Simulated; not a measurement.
# Pressure series in Mg2Sn

Base system: Mg$_{2}$Sn (space group Fm-3m, No. 225).

```xyz
3
Lattice="0.0000 3.3730 3.3730 3.3730 0.0000 3.3730 3.3730 3.3730 0.0000" Properties=species:S:1:pos:R:3 pbc="T T T"
Sn     0.0000     0.0000     0.0000
Mg     1.6865     1.6865     1.6865
Mg     5.0595     5.0595     5.0595
```

Cell and atoms are relaxed at each pressure.

Levels (PAW): PBEsol (420 eV, no spin-orbit coupling); r2SCAN (500 eV, no SOC).

Band gaps by level, all at the geometries relaxed with PBEsol:

```json
[
 {"case": "base", "PBEsol": "zero", "r2SCAN": "0.21 eV"},
 {"case": "pressure −1 GPa", "PBEsol": "zero", "r2SCAN": "0.17 eV"},
 {"case": "pressure 1.8 GPa", "PBEsol": "zero", "r2SCAN": "0.28 eV"},
 {"case": "pressure 4.2 GPa", "PBEsol": "zero", "r2SCAN": "0.33 eV"},
 {"case": "pressure 9 GPa", "PBEsol": "zero", "r2SCAN": "0.25 eV"},
 {"case": "pressure 18 GPa", "PBEsol": "zero", "r2SCAN": "0.12 eV"},
 {"case": "pressure 45 GPa", "PBEsol": "zero", "r2SCAN": "zero"},
 {"case": "pressure 60 GPa", "PBEsol": "zero", "r2SCAN": "zero"}
]
```

Single points use the geometry relaxed with PBEsol. Load acts through the strain it causes; cell and atoms are relaxed under it. Whether these cells are dynamically stable was not tested. No other phases were tried under pressure. Gaps under 0.05 eV, about the width of the smearing, are given as zero.
